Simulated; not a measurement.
Start of a relaxation of fcc La (1 1 1) on Si0.75Ge0.25, ordered (1 1 1) (film strained to the substrate, started from cuts of the bulks and a machine-learned relaxation; slabs Ge5Si15 and La6, which can lie off the formulas), prepared with a machine-learned potential:

```
CELL_PARAMETERS angstrom
      3.91212     0.00000     0.07733
     -3.91212     6.77616    -0.64557
      2.85379    -5.07302    24.33283
ATOMIC_POSITIONS crystal
  Ge 0.68412 0.88716 0.00429
  Ge 0.87589 0.22007 0.15468
  Ge 0.22193 0.68082 0.28860
  Ge 0.58197 0.13931 0.42256
  Ge 0.92436 0.60489 0.56260
  Si 0.40934 0.11607 0.01065
  Si 0.54032 0.84576 0.11579
  Si 0.52448 0.33345 0.11400
  Si 0.87644 0.71703 0.15459
  Si 0.88005 0.30977 0.25673
  Si 0.88948 0.81775 0.25428
  Si 0.22393 0.18053 0.28885
  Si 0.23864 0.76834 0.39043
  Si 0.24897 0.27836 0.38866
  Si 0.58276 0.64055 0.42302
  Si 0.59351 0.23469 0.52457
  Si 0.60006 0.74543 0.52279
  Si 0.95199 0.12595 0.56246
  Si 0.79909 0.57136 0.67277
  Si 0.08452 0.35436 0.66700
  La 0.43752 0.29198 0.76202
  La 0.62953 0.88382 0.64799
  La 0.43347 0.78266 0.77392
  La 0.06136 0.67998 0.90200
  La 0.85372 0.58022 0.03018
  La 0.05566 0.17180 0.91395
```

Computed with PBE (plane waves to 420 eV, PAW). No spin–orbit coupling; the runs are not spin-polarised. Its k-point mesh 9×5×1, Fermi–Dirac width 0.05 eV.

Held fixed: cell quantities a, b, gamma; free forces relaxed under 0.04 eV/Å.

**Question.** What does it relax into, and how much energy is released?

**Answer.** The energy falls by 1.353 eV, and the end has space group P1.

```
CELL_PARAMETERS angstrom
      3.91088     0.00671     0.12507
     -3.89130     6.66356    -1.44657
      3.11049    -7.56064    25.88056
ATOMIC_POSITIONS crystal
  Ge 0.62982 0.76196 0.98013
  Ge 0.77229 0.07853 0.15400
  Ge 0.22343 0.66702 0.29162
  Ge 0.67079 0.25240 0.42952
  Ge 0.14808 0.86052 0.56086
  Si 0.36234 0.02667 0.01261
  Si 0.40268 0.68277 0.12795
  Si 0.41017 0.17727 0.11518
  Si 0.76396 0.57591 0.15958
  Si 0.85976 0.26870 0.25725
  Si 0.86354 0.77331 0.25802
  Si 0.22076 0.16268 0.29001
  Si 0.30624 0.85052 0.39249
  Si 0.30248 0.34513 0.39073
  Si 0.65865 0.73035 0.41968
  Si 0.75283 0.43809 0.53368
  Si 0.74634 0.91514 0.51737
  Si 0.08863 0.30192 0.56124
  Si 0.78194 0.62763 0.69391
  Si 0.07025 0.38387 0.66152
  La 0.38595 0.27662 0.73835
  La 0.50295 0.78750 0.63292
  La 0.39417 0.83524 0.78943
  La 0.00958 0.54255 0.88081
  La 0.86571 0.55286 0.03499
  La 0.00976 0.08695 0.92550
```
